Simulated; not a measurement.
Start of a relaxation of (BeTe)1/(ZnSe)17 zinc blende (001) superlattice on BeTe:

```yaml
crystal:
  lattice:
    - [4.00514, 0.00000, 0.00000]
    - [0.00000, 4.00514, 0.00000]
    - [0.00000, 0.00000, 52.12530]
  atoms:
    - { symbol: Be, position: [0.00000, 0.00000, 0.00000] }
    - { symbol: Te, position: [0.50000, 0.00000, 0.02716] }
    - { symbol: Zn, position: [0.50000, 0.50000, 0.05465] }
    - { symbol: Se, position: [0.00000, 0.50000, 0.08246] }
    - { symbol: Zn, position: [0.00000, 0.00000, 0.11028] }
    - { symbol: Se, position: [0.50000, 0.00000, 0.13809] }
    - { symbol: Zn, position: [0.50000, 0.50000, 0.16591] }
    - { symbol: Se, position: [0.00000, 0.50000, 0.19372] }
    - { symbol: Zn, position: [0.00000, 0.00000, 0.22153] }
    - { symbol: Se, position: [0.50000, 0.00000, 0.24935] }
    - { symbol: Zn, position: [0.50000, 0.50000, 0.27716] }
    - { symbol: Se, position: [0.00000, 0.50000, 0.30498] }
    - { symbol: Zn, position: [0.00000, 0.00000, 0.33279] }
    - { symbol: Se, position: [0.50000, 0.00000, 0.36060] }
    - { symbol: Zn, position: [0.50000, 0.50000, 0.38842] }
    - { symbol: Se, position: [0.00000, 0.50000, 0.41623] }
    - { symbol: Zn, position: [0.00000, 0.00000, 0.44405] }
    - { symbol: Se, position: [0.50000, 0.00000, 0.47186] }
    - { symbol: Zn, position: [0.50000, 0.50000, 0.49967] }
    - { symbol: Se, position: [0.00000, 0.50000, 0.52749] }
    - { symbol: Zn, position: [0.00000, 0.00000, 0.55530] }
    - { symbol: Se, position: [0.50000, 0.00000, 0.58312] }
    - { symbol: Zn, position: [0.50000, 0.50000, 0.61093] }
    - { symbol: Se, position: [0.00000, 0.50000, 0.63874] }
    - { symbol: Zn, position: [0.00000, 0.00000, 0.66656] }
    - { symbol: Se, position: [0.50000, 0.00000, 0.69437] }
    - { symbol: Zn, position: [0.50000, 0.50000, 0.72219] }
    - { symbol: Se, position: [0.00000, 0.50000, 0.75000] }
    - { symbol: Zn, position: [0.00000, 0.00000, 0.77781] }
    - { symbol: Se, position: [0.50000, 0.00000, 0.80563] }
    - { symbol: Zn, position: [0.50000, 0.50000, 0.83344] }
    - { symbol: Se, position: [0.00000, 0.50000, 0.86126] }
    - { symbol: Zn, position: [0.00000, 0.00000, 0.88907] }
    - { symbol: Se, position: [0.50000, 0.00000, 0.91688] }
    - { symbol: Zn, position: [0.50000, 0.50000, 0.94470] }
    - { symbol: Se, position: [0.00000, 0.50000, 0.97251] }
```

Level of theory: PBE (plane waves to 420 eV, PAW). Scalar-relativistic, without spin–orbit coupling. Its k-point mesh 6×6×1, Fermi–Dirac width 0.01 eV.

Held fixed: cell quantities a, b, angles; free forces relaxed under 0.02 eV/Å.

### Question
What does it relax into, and how much energy is released?

### Answer
The energy falls by 0.323 eV, and the end has space group Pmm2, which the start had and the run cannot lower.

```yaml
crystal:
  lattice:
    - [4.00514, 0.00000, 0.00000]
    - [0.00000, 4.00514, 0.00000]
    - [0.00000, 0.00000, 52.21004]
  atoms:
    - { symbol: Be, position: [0.00000, 0.00000, 0.99580] }
    - { symbol: Te, position: [0.50000, 0.00000, 0.02266] }
    - { symbol: Zn, position: [0.50000, 0.50000, 0.05493] }
    - { symbol: Se, position: [0.00000, 0.50000, 0.08277] }
    - { symbol: Zn, position: [0.00000, 0.00000, 0.11064] }
    - { symbol: Se, position: [0.50000, 0.00000, 0.13844] }
    - { symbol: Zn, position: [0.50000, 0.50000, 0.16626] }
    - { symbol: Se, position: [0.00000, 0.50000, 0.19406] }
    - { symbol: Zn, position: [0.00000, 0.00000, 0.22186] }
    - { symbol: Se, position: [0.50000, 0.00000, 0.24966] }
    - { symbol: Zn, position: [0.50000, 0.50000, 0.27747] }
    - { symbol: Se, position: [0.00000, 0.50000, 0.30527] }
    - { symbol: Zn, position: [0.00000, 0.00000, 0.33307] }
    - { symbol: Se, position: [0.50000, 0.00000, 0.36087] }
    - { symbol: Zn, position: [0.50000, 0.50000, 0.38867] }
    - { symbol: Se, position: [0.00000, 0.50000, 0.41647] }
    - { symbol: Zn, position: [0.00000, 0.00000, 0.44427] }
    - { symbol: Se, position: [0.50000, 0.00000, 0.47208] }
    - { symbol: Zn, position: [0.50000, 0.50000, 0.49988] }
    - { symbol: Se, position: [0.00000, 0.50000, 0.52769] }
    - { symbol: Zn, position: [0.00000, 0.00000, 0.55550] }
    - { symbol: Se, position: [0.50000, 0.00000, 0.58331] }
    - { symbol: Zn, position: [0.50000, 0.50000, 0.61112] }
    - { symbol: Se, position: [0.00000, 0.50000, 0.63893] }
    - { symbol: Zn, position: [0.00000, 0.00000, 0.66674] }
    - { symbol: Se, position: [0.50000, 0.00000, 0.69456] }
    - { symbol: Zn, position: [0.50000, 0.50000, 0.72237] }
    - { symbol: Se, position: [0.00000, 0.50000, 0.75019] }
    - { symbol: Zn, position: [0.00000, 0.00000, 0.77801] }
    - { symbol: Se, position: [0.50000, 0.00000, 0.80583] }
    - { symbol: Zn, position: [0.50000, 0.50000, 0.83365] }
    - { symbol: Se, position: [0.00000, 0.50000, 0.86148] }
    - { symbol: Zn, position: [0.00000, 0.00000, 0.88929] }
    - { symbol: Se, position: [0.50000, 0.00000, 0.91713] }
    - { symbol: Zn, position: [0.50000, 0.50000, 0.94493] }
    - { symbol: Se, position: [0.00000, 0.50000, 0.97309] }
```
